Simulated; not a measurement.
The reference is TaN in the rock salt structure (space group Fm-3m, No. 225; a = 4.375 Å; relaxed with 0.1 eV smearing). Axes: x, y, z lie along the cube axes.

Calculations: DFT with PBEsol, PAW potentials and a 420 eV plane-wave cutoff, no spin-orbit coupling, earlier PAW set.

For the base:

| Item | Value |
|---|---|
| Shortest interatomic distance | 2.187 Å |

Modification: uniaxial strain ε_yy = −1.22 %, all other strain components held at zero, atoms relaxed at fixed cell.

How does this affect the energy relative to the base?

The energy grows by 4.1 meV/atom.

Whether these cells are dynamically stable was not tested. The final runs are not spin-polarised. This is not the structure that TaN has at room temperature and ambient pressure.
